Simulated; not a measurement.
Consider a (0001) superlattice of 8 layers of ZnS and 12 of CdS (both in the wurtzite type), in-plane lattice that of CdS; the cell holds Zn8S20Cd12 (ZnS held in this type, which need not be the stable form). Offsets are the edge of CdS less that of ZnS. Slopes are along +c, which points from a cation to the S bonded to it along the axis.

Levels used, each named beside its values: PBE (plane waves to 420 eV, PAW); r2SCAN (plane waves to 500 eV, PAW); HSE06 (plane waves to 420 eV, PAW); HSE06 with spin-orbit coupling (plane waves to 420 eV, PAW). Geometries and values that name no level are of the first. Values not marked SOC have no spin–orbit coupling; PBE gaps are too small against experiment. Its k-point mesh 9×9×1, Fermi–Dirac width 0.01 eV. HSE06 ran on meshes of its own (6×6×1, 6×6×4, 6×6×3); its edges and gaps are taken over the mesh and over extra points off it, mostly where PBE has its edges.

**Question.** Predict its period, gap and band alignment.

**Answer.** 
| Quantity | Result |
|---|---|
| period | 64.98 Å |
| in-plane lattice vector | 4.196 Å |
| strain of bulk ZnS held on this lattice, in plane and along the normal | +9.14 %, then -4.74 % |
| PBE gap of the superlattice over the mesh and listed points off it | 1.07 eV |
| slope of the mean potential energy in ZnS | -1.4 MV/cm × e |
| slope of the mean potential energy in CdS | +0.9 MV/cm × e |
| HSE06 gap of the superlattice over the mesh and listed points off it | 2.15 eV |
| r2SCAN gap of the superlattice over the mesh and listed points off it | 1.58 eV |
| HSE06+SOC gap of the superlattice over the mesh and listed points off it | 2.13 eV |
| valence offset, CdS less ZnS (PBE) | +0.06 eV |
| conduction offset, CdS less ZnS (PBE) | -0.24 eV |
| valence offset, CdS less ZnS (HSE06 edges on the PBE line-up) | +0.09 eV |
| conduction offset, CdS less ZnS (HSE06 edges on the PBE line-up) | -0.32 eV |
| alignment (HSE06 edges on the PBE line-up) | type I (straddling) |
